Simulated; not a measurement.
Consider AlAs in the zinc blende structure (space group F-43m, No. 216; a = 5.675 Å).

Now apply this change: every Al is replaced by B, then cell and atoms are relaxed.

Levels (PAW): PBEsol (420 eV, without spin-orbit coupling); HSE06+SOC (420 eV, spin-orbit coupling included).

The geometry is relaxed with PBEsol.

PBEsol band gap: 1.08 eV
PBEsol valence-band top at Γ: 0.00, 0.00, 0.00 eV

With HSE06+SOC at the same geometry, the band gap rises by 0.67 eV, from 1.08 eV to 1.75 eV; the valence-band top at Γ (three highest Kramers pairs, from the VBM) changes from 0.00, 0.00, 0.00 eV to 0.00, 0.00, -0.23 eV. The threefold valence maximum splits by Δso ≈ 0.23 eV.

Single points use the geometry relaxed with PBEsol. The hybrid gap comes from the SCF mesh plus the semilocal run's edge points and a few special points and is an upper bound. The spin-orbit shifts are approximate. No phonon test of stability was made.
